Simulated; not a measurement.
A relaxation of cell and atoms of CuNiO₂ (C2/m, 4 atoms in the cell) with the program.

Computed with LDA (PW92), PAW files made with PBE (plane waves).

```
CELL_PARAMETERS angstrom
      2.70601    -1.41131     0.00000
      2.70601     1.41131     0.00000
     -2.68483     0.00000     4.92926
ATOMIC_POSITIONS crystal
  Cu 0.00000 0.00000 0.00000
  Ni 0.00000 0.00000 0.50000
  O  0.57092 0.57092 0.26870
  O  0.42908 0.42908 0.73130
```
Moments meant for the start (each program seeds them in its own way; μB, in the order of the atoms Cu Ni O O): 1.0 2.0 0.0 0.0.

Reference input (self-consistent single point, DFT, LDA (PW92), plane waves, PAW files made with PBE): kpoints.mp_grid.grid = 8 8 4; hamiltonian.xc = lda; hamiltonian.pseudopotentials = {kind: paw} (the program's default PAW files); magnetization.spin_polarized = true; scf.occupations.method = fermi_dirac; scf.occupations.width = 0.01 Ry. This run's input differs from it in these lines:

```diff
@@ -24,2 +24,4 @@
     width: 0.01 Ry
+relax:
+  cell: {}
 output:
```

Output, abridged:

```
   [... SCF lines of the steps left out ...]
relax step   1: F+E_penalty+E_count = -13436.85767403 eV  Δ(F+E_penalty+E_count) = +0.000e0 eV  max|allowed force component| = 6.437e-1 eV/Å  Δτ_max = 0.0000 Å  P = -10.969 GPa  Ω = 37.650 Å³  (17 SCF iters, dr2 threshold 1.00e-7 eV, accepted)
relax step   2: F+E_penalty+E_count = -13436.94463342 eV  Δ(F+E_penalty+E_count) = -8.696e-2 eV  max|allowed force component| = 5.603e-1 eV/Å  Δτ_max = 0.0177 Å  P = -5.758 GPa  Ω = 36.582 Å³  energy of the carried Pulay correction = +4.305e-3 eV  [...]
   [... lines left out ...]
relax step  12: F+E_penalty+E_count = -13437.03276050 eV  Δ(F+E_penalty+E_count) = -1.555e-4 eV  max|allowed force component| = 2.120e-3 eV/Å  Δτ_max = 0.0005 Å  P = +0.007 GPa  Ω = 35.678 Å³  energy of the carried Pulay correction = +1.037e-4 eV  [...]
relax step  13: F+E_penalty+E_count = -13437.03265717 eV  Δ(F+E_penalty+E_count) = +1.033e-4 eV  max|allowed force component| = 1.987e-3 eV/Å  Δτ_max = 0.0000 Å  P = +0.006 GPa  Ω = 35.678 Å³  stress off target by 4.26e-2 GPa  SCF on the basis [...]
basis re-selected at this cell: Δ(F+E_penalty+E_count) = +1.033e-4 eV, ΔP = -0.002 GPa vs the last step
the relaxation is at rest under the 4 symmetry operations that the run kept from its start: a minimum is not shown …
the relaxation's final electronic state is not compared with the one that a single-point calculation of its input finds at the relaxed geometry …
Magnetization: 0.7303 μB (24.8651 up, 24.1349 down)
   [... lines left out ...]
Absolute magnetization: 0.9469 μB (∫|ρ↑−ρ↓|, with the PAW one-centre terms)
Free energy (F): -13437.032657 eV
Fermi energy:    14.264488 eV
  cell:  # Å, volume = 35.6783 Å³
   [... lines left out ...]
    - [-2.3459547909625966, 0.0, 4.8638525871146765]
  atoms:
    - { symbol: Cu, position: [4.3646113022655814e-20, 4.3646113022655814e-20, 8.798101721136396e-20] }
    - { symbol: Ni, position: [0.0, 0.0, 0.5000000000000001] }
    - { symbol: O, position: [0.6031301496047233, 0.6031301496047233, 0.28498148315655014] }
    - { symbol: O, position: [0.39686985039527695, 0.39686985039527695, 0.71501851684345] }
```

The run converged.  The full log also holds: “iter 8 did not close the SCF: its close was put off for a magnetic moment that had not settled (scf_convergence_deferred on its scf_iter line)”.

Summary of the result:
| Quantity | Value |
|---|---|
| Free energy E − TS (on the zero of these files) | -13437.0327 eV |
| Fermi level (on the code's own zero) | 14.26 eV |
| Pressure | 0.01 GPa |
| Largest force (vector length) | 0.002 eV/Å |
| Size of the cell's spin moment | 0.73 μB |
| Final cell | a = b = 2.9338 Å, c = 5.4001 Å, α = β = 110.24°, γ = 56.59° |
| Final volume per atom | 8.92 Å³ |
| Relaxation steps | 13 |

The starting cell comes from a database of computed structures (which also holds hypothetical and non-ambient phases and stackings), without a prior relaxation at this level. Its lattice was rescaled by a random factor within 2.5 % of one. Cu and Ni both started with moments, and the magnetic order repeats from cell to cell. At the end Ni carries 0.66 μB and Cu a small opposite moment of -0.09 μB. The program warned that a starting moment was not kept. The relaxation keeps the symmetry of its start, so its end need not be a minimum. The program's pressure includes its estimate of the finite-basis (Pulay) stress. Without the estimate this run gives -0.65 GPa.

Cost on one core of a shared machine: roughly 2 min.

Keys are those of the program.
